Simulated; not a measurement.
**Response to strain in WC**

Base system: WC (space group P-6m2, No. 187; a = 2.913 Å, c = 2.835 Å; relaxed with 0.1 eV smearing). Axes: x lies along a and z along c of the hexagonal cell.

Strains are applied to the cell and any free atomic positions relax.

All numbers come from r2SCAN, PAW, 500 eV (without spin-orbit coupling).

Candidates:
(a) uniaxial strain ε_zz = +0.50 %
(b) uniaxial strain ε_zz = +2.50 %
(c) uniaxial strain ε_zz = +1.00 %
(d) uniaxial strain ε_zz = +2.00 %
(e) uniaxial strain ε_zz = +3.00 %

Notes on the quantities. energy relative to the base: free energy F.

Task: Order them by energy relative to the base, highest first.

Result: (e) uniaxial strain ε_zz = +3.00 % (+27 meV/atom), (b) uniaxial strain ε_zz = +2.50 % (+19 meV/atom), (d) uniaxial strain ε_zz = +2.00 % (+12 meV/atom), (c) uniaxial strain ε_zz = +1.00 % (+3.2 meV/atom), (a) uniaxial strain ε_zz = +0.50 % (+0.8 meV/atom)

Stability against distortions was not tested. All final runs are without spin polarisation.
